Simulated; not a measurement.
Take K in the bcc (W type) structure (space group Im-3m, No. 229; relaxed with 0.1 eV smearing) as the base.

```
CELL_PARAMETERS angstrom
     -2.64407     2.64407     2.64407
      2.64407    -2.64407     2.64407
      2.64407     2.64407    -2.64407
ATOMIC_POSITIONS crystal
  K  0.00000 0.00000 0.00000
```

Cartesian axes are those of the cell as printed.

Calculations: PBE, no SOC, earlier PAW set.

Now apply this change: the cell is compressed by 0.23 % along y with no lateral relaxation, atoms relaxed at fixed cell.

### Question
How does this affect the stress?

### Answer
The stress (xx, yy, zz, yz, xz, xy; compression positive) is (0.0, 0.0, 0.0, 0.0, 0.0, 0.0) GPa.

The cells carry an imposed strain or load. Stability against distortions was not tested.
